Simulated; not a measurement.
Consider the formation energy of Ta2BN (R-3m) from the elements. Reaction: B (R-3m) + 2 Ta (bcc) + 1/2 N2 (gas) → Ta2BN (R-3m). A negative value means that the right-hand side lies lower. The value is per atom of the solid.

Ta2BN (R-3m), 4 atoms in the cell; this is a structure built by hand that this text hasn't matched to a measured one, k-point mesh 12×12×12 on the run's own vectors.
```xyz
4
Lattice="-1.5944 2.7616 0.0000 -3.1888 0.0000 0.0000 -1.5944 0.9205 5.2301" Properties=species:S:1:pos:R:3 pbc="T T T"
Ta    -1.5944     0.9205     1.2615
Ta    -4.7832     2.7616     3.9685
N     -3.1888     1.8410     2.6150
B     -3.1888     3.6821     5.2301
```

B (R-3m), 12 atoms in the cell, k-point mesh 8×8×8 on the run's own vectors. Conventional cell: a = 4.8986 Å, b = 4.8986 Å, c = 12.5463 Å, α = 90.00°, β = 90.00°, γ = 120.00°.

Ta (bcc, Im-3m), 1 atom in the cell, k-point mesh 26×26×26 on the run's own vectors. Conventional cell: a = 3.320 Å, b = 3.320 Å, c = 3.320 Å, α = 90.00°, β = 90.00°, γ = 90.00°.

An isolated N2 molecule (singlet) in a box of 11 × 11 × 13 Å.

All numbers come from an electronic-structure code, plane waves with PAW, the program's default PAW set, cutoff 420 eV. The structures are at rest with PBE. Neutral cells; Fermi-Dirac smearing of at most 0.10 eV in the solids, energies taken to zero width. A dispersion term (D3(BJ), or D4 for r2SCAN) was computed beside these levels and is taken off wherever the name lacks it. Static lattices, no vibrational contributions. Cells are local rest points, mostly with their start's symmetry. Spin-orbit coupling is left out.

### Question
What value does PBE give?

### Answer
-0.78 eV/atom, for B (R-3m) + 2 Ta (bcc) + 1/2 N2 (gas) → Ta2BN (R-3m).
